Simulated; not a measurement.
CdSe in the zinc blende type, held in plane at the (001) lattices named and relaxed along the normal at PBE; tensile side. Left out are strains over 5 %, unequal in-plane strains and gaps under 0.1 eV.

Levels used, each named beside its values: PBE (plane waves to 420 eV, PAW); HSE06 (plane waves to 420 eV, PAW). Geometries and values that name no level are of the first. No spin–orbit coupling; with elements this heavy it can move edges by tenths of an eV. HSE06 ran on meshes of its own (5×5×3, 4×4×4); its edges and gaps are taken over the mesh and over extra points off it, mostly where PBE has its edges.

| in-plane lattice of | in-plane strain (%) | HSE06 gap (eV) |
|---|---|---|
| GaSb | 0.4200 | 1.38 |
| CdSe +1 % | 1.010 | 1.35 |
| HgSe | 1.060 | 1.34 |
| CdSe +2 % | 2.010 | withheld |
| CdSe +3 % | 3.010 | 1.23 |
| CdTe -3 % | 3.610 | 1.19 |
| CdTe -2 % | 4.680 | 1.13 |

Question: Fit y = a + b x to the rows shown by least squares, with x the second column and y the third, and predict the withheld row.

Answer: The fit gives a = 1.406 and b = -0.0590, with a root-mean-square miss of 0.003 on the rows shown. At x = 2.010 it predicts 1.29; the run gives 1.29, a miss of 0.00.
